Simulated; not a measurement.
Gap of wurtzite GaAs, (10-10) cell (GaAs held in this type, which need not be the stable form), on one geometry relaxed at PBE.

Methods: r2SCAN (plane waves to 500 eV, PAW); HSE06 (plane waves to 420 eV, PAW). Geometries and values that name no level are of the first. Scalar-relativistic, without spin–orbit coupling. Its k-point mesh 8×5×5, Fermi–Dirac width 0.01 eV. HSE06 ran on meshes of its own (5×3×3); its edges and gaps are taken over the mesh and over extra points off it, mostly where PBE has its edges.

| level | gap (eV) |
|---|---|
| r2SCAN | ? |
| HSE06 | 1.01 |

Question: What belongs in the gaps?

Answer: 
- r2SCAN, gap (eV): 0.64
